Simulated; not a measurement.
# A computed series for LaI3: pressure series

Start from LaI3 (space group Cmcm, No. 63; a = 4.3982 Å, b = 13.8432 Å, c = 9.9885 Å; a cell from a computed database, its experimental status unchecked; layered, stacked along the Cartesian x axis).

Cell and atoms are relaxed at each pressure.

All numbers come from PBE-D3(BJ) (plane waves to 420 eV, PAW, no SOC).

Base values:

Band gap: 1.75 eV

### Question
The aim is a band gap between 1.15 eV and 1.28 eV. Which of these changes reaches it?
(A) pressure 22.5 GPa
(B) pressure 4.5 GPa
(C) pressure 0.9 GPa

### Answer
B, pressure 4.5 GPa. It gives 1.22 eV; pressure 22.5 GPa gives zero; pressure 0.9 GPa gives 1.61 eV. Changes not listed may reach it too

Spin-orbit coupling, missing from the scalar runs, can matter with I. Load acts through the strain it causes; cell and atoms are relaxed under it. No phonon test of stability was made. No other phases were tried under pressure. All final runs are without spin polarisation. The zero or small gap of LaI3 under pressure 22.5 GPa can change with the level of theory.

The program is a first-principles code.
